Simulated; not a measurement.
A 65-atom cell of Al interstitial in rock-salt TiN, charge 0, off equilibrium (a step of a relaxation). These are PBE, PAW (plane waves to 420 eV) values and carry that method's errors. 4×4×4 shifted k-points, no spin polarisation. The relaxation began from host sites. No random moves were made, so the site's symmetry is held. Other starts of this defect can end lower.

```
65
Lattice="8.494 0.000 0.000 0.000 8.494 0.000 0.000 0.000 8.494" Properties=species:S:1:pos:R:3 pbc="T T T"
Ti    -0.114    -0.114    -0.114
Ti    -0.114     2.237     2.237
Ti     2.237    -0.114     2.237
Ti     2.237     2.237    -0.114
N      0.011     0.011     2.113
N      0.011     2.113     0.011
N      2.113     0.011     0.011
N      2.113     2.113     2.113
Ti     0.007     0.007     4.234
Ti     0.007     2.116     6.383
Ti     2.116     0.007     6.383
Ti     2.116     2.116     4.234
N     -0.010    -0.010     6.317
N     -0.010     2.133     4.300
N      2.133    -0.010     4.300
N      2.133     2.133     6.317
Ti     0.007     4.234     0.007
Ti     0.007     6.383     2.116
Ti     2.116     4.234     2.116
Ti     2.116     6.383     0.007
N     -0.010     4.300     2.133
N     -0.010     6.317    -0.010
N      2.133     4.300    -0.010
N      2.133     6.317     2.133
Ti    -0.003     4.255     4.255
Ti    -0.003     6.362     6.362
Ti     2.126     4.255     6.362
Ti     2.126     6.362     4.255
N      0.002     4.242     6.375
N      0.002     6.375     4.242
N      2.121     4.242     4.242
N      2.121     6.375     6.375
Ti     4.234     0.007     0.007
Ti     4.234     2.116     2.116
Ti     6.383     0.007     2.116
Ti     6.383     2.116     0.007
N      4.300    -0.010     2.133
N      4.300     2.133    -0.010
N      6.317    -0.010    -0.010
N      6.317     2.133     2.133
Ti     4.255    -0.003     4.255
Ti     4.255     2.126     6.362
Ti     6.362    -0.003     6.362
Ti     6.362     2.126     4.255
N      4.242     0.002     6.375
N      4.242     2.121     4.242
N      6.375     0.002     4.242
N      6.375     2.121     6.375
Ti     4.255     4.255    -0.003
Ti     4.255     6.362     2.126
Ti     6.362     4.255     2.126
Ti     6.362     6.362    -0.003
N      4.242     4.242     2.121
N      4.242     6.375     0.002
N      6.375     4.242     0.002
N      6.375     6.375     2.121
Ti     4.245     4.245     4.245
Ti     4.245     6.373     6.373
Ti     6.373     4.245     6.373
Ti     6.373     6.373     4.245
N      4.249     4.249     6.368
N      4.249     6.368     4.249
N      6.368     4.249     4.249
N      6.368     6.368     6.368
Al     1.062     1.062     1.062
```

**Question.** Which atoms (counted from 1) feel the largest forces, and how much energy is released by the end of this relaxation?

**Answer.** 
| atom | Fx | Fy | Fz | size (eV/Å) |
|---|---|---|---|---|
| Ti1 | -3.91 | -3.91 | -3.91 | 6.78 |
| Ti2 | -3.91 | 3.91 | 3.91 | 6.78 |
| Ti3 | 3.91 | -3.91 | 3.91 | 6.78 |
| Ti4 | 3.91 | 3.91 | -3.91 | 6.78 |
Relaxation lowers the energy by 3.52 eV.
